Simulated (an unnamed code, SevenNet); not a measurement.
## MgSe (P6₃mc, No. 186, 4 atoms in the cell; start mp-1018040; a measured phase of this formula has another space group): properties by level of theory

| level (code) | lattice parameter a (Å) | lattice parameter c (Å) |
|---|---|---|
| SevenNet-l3i5 | 4.259 | 6.875 |
| PBEsol (unnamed code) | 4.219 | 6.785 |
| r²SCAN (unnamed code) | 4.222 | 6.815 |
| r²SCAN+rVV10 (unnamed code) | 4.209 | 6.791 |

Caveats: the relaxation could not lower the start's symmetry, so the cell can be a saddle point above a distorted one (SevenNet-l3i5). The unnamed code's density-functional and Hartree–Fock values are scalar-relativistic unless marked +SOC, with PAW data made under PBE.

The computed numbers hold no vibrational or temperature effects.

A start named mp-… is a Materials Project structure, which need not be a measured phase.

The unnamed code is a program for electronic structure.
